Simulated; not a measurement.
Start from InP in the zinc blende structure (space group F-43m, No. 216; a = 5.907 Å).

It is then changed as follows: a fraction x = 0.5 of the In sites is given to Ga, ordered in a cell of 4 atoms (starting symmetry R3m) and fully relaxed.

The other end (x = 1) is GaP in the zinc blende structure (space group F-43m, No. 216): 20.25 Å³/atom, gap 1.85 eV.

Levels (PAW, earlier PAW set): r2SCAN (500 eV, no spin-orbit coupling); HSE06 (420 eV, no spin-orbit coupling).

The geometry is relaxed with r2SCAN.

- r2SCAN band gap = 1.08 eV

Task: Predict the band gap from HSE06.

Result: The band gap grows by 0.404 eV, from 1.08 eV to 1.49 eV.

Single points use the geometry relaxed with r2SCAN. These are small ordered cells, not random alloys; other orderings at the same x differ. Stability against distortions was not tested.
